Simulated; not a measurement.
Unnamed-code run on MoS2 (P-3m1, 3 atoms in the cell): self-consistent single point.

Method: LDA (PW92)+U, PAW files made with PBE (plane waves; the unnamed code).

```
CELL_PARAMETERS angstrom
      3.22746     0.00000     0.00000
     -1.61373     2.79506     0.00000
      0.00000     0.00000     6.31247
ATOMIC_POSITIONS crystal
  Mo 0.00000 0.00000 0.50000
  S  0.33333 0.66667 0.25532
  S  0.66667 0.33333 0.74468
```

Reference input (self-consistent single point, DFT, LDA (PW92), plane waves, PAW files made with PBE): kpoints.mp_grid.grid = 15 15 7; hamiltonian.xc = lda; hamiltonian.pseudopotentials = {kind: paw} (the program's default PAW files); scf.occupations.method = gaussian; scf.occupations.width = 0.1 eV. This run's input differs from it in these lines:

Unnamed-code input:
```diff
@@ -14,2 +14,6 @@
   pseudopotentials: { paw: { folder: ./paw }, kind: paw }
+  hubbard:
+    sites:
+      - { species: Mo, l: d, u_eff: 5.0 }
+    projectors: ortho-atomic
 scf:
```

The program printed (abridged):

```
SCF iter   1: F=—  HF=-6578.563273 eV  |F-HF|=—  |Δ(HF+E_count)|=         —  Δρ=6.19e-2  dr2=2.79e0  ethr=3.10e-3  ⟨swp⟩=6.2  Hψ=16417  notcnv=0
all-band conjugate gradients solve this SCF's bands
preconditioner: auto → Kerker (q_TF=auto, 2.394 Å⁻¹)
SCF iter   2: F=—  HF=-6577.935284 eV  |F-HF|=—  |Δ(HF+E_count)|=   6.28e-1  Δρ=2.52e-2  dr2=7.34e-1  ethr=3.10e-3  ⟨swp⟩=3.7  Hψ=6855  notcnv=0  defer=4
   [... lines left out ...]
SCF iter  10: F=—  HF=-6577.794499 eV  |F-HF|=—  |Δ(HF+E_count)|=   1.03e-6  Δρ=2.43e-5  dr2=1.84e-7  ethr=3.85e-10  ⟨swp⟩=7.2  Hψ=14187  notcnv=0
SCF iter  11: F=-6577.794500 eV  HF=-6577.794500 eV  |F-HF|=4.24e-9  |Δ(HF+E_count)|=   7.40e-7  Δρ=8.91e-6  dr2=5.50e-8  ethr=3.85e-10  ⟨swp⟩=7.1  Hψ=14475  notcnv=0
the last iteration of the SCF fills more bands at one k-point than at another …
SCF 1 converged in 11 iterations: F = -6577.794500 eV  dr2 = 5.50e-8
Free energy (F): -6577.794500 eV
Internal energy: -6577.788400 eV  (E = F + TS)
E sigma→0 (E₀):  -6577.791450 eV
Entropy (-TS):   -0.006099 eV (-2.033 meV/atom)
Fermi energy:    9.792306 eV
--- Forces (eV/Å), atoms counted from 1 ---
  atom   1  Mo     0.00000000     0.00000000     0.00000000
  atom   2  S      0.00000000    -0.00000000     0.21731557
  atom   3  S     -0.00000000     0.00000000    -0.21731557
--- Stress (GPa, compression-positive) ---
       -6.873166       0.000000       0.000000
        0.000000      -6.873166      -0.000000
        0.000000      -0.000000      -4.308993
  P = ⅓ Tr σ = -6.0184 GPa (-60.184 kbar)
  The stress holds the Pulay correction. Without it, at fixed plane waves, as pw.x and ABINIT print it: P = -6.0533 GPa
Occupation matrices written to occupation_matrices
```

The run converged in 11 iterations. Against the reference run the pressure goes from -5.88 to -6.02 GPa and the largest force goes from 0.178 to 0.217 eV/Å.

This is the undistorted 1T phase, with octahedral Mo, which is metallic here; the stable phase of MoS2 is the semiconducting 2H. The starting cell comes from a database of computed structures, without a prior relaxation at this level. Spin polarisation is off. The U value is a test value, and with U on an open shell several self-consistent states can exist. With a pressure of about -6 GPa the cell is away from its equilibrium volume at this level. The unnamed code's pressure includes its estimate of the finite-basis (Pulay) stress.
